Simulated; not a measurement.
## A constructed model of the (111) surface of fcc Cu, a layer of Mo in place of the third plane (bottom of the slab: a bare face, its two planes held)

Method: PBE (plane waves to 420 eV, PAW).

Model: 6-atom slab, 10.7 Å thick at the start with caps and adatoms (thin: gaps and levels are the slab's own), 17x17x1 mesh, Fermi-Dirac 0.1 eV, dipole correction, 2 atoms held, the rest relaxed; start symmetry kept, larger cells not searched; no spin, no spin-orbit, no U. In PBE it is, or lies within 0.01 eV a 1x1 cell of, the lowest of the 2 structures of its composition computed so far; larger cells were not tried.

```
Quantity                                                 Value
-----------------------------  -------------------------------
work function of the top face                          4.63 eV
energy released by relaxation                         0.043 eV
cost                           around 100 core-seconds (rough)
```
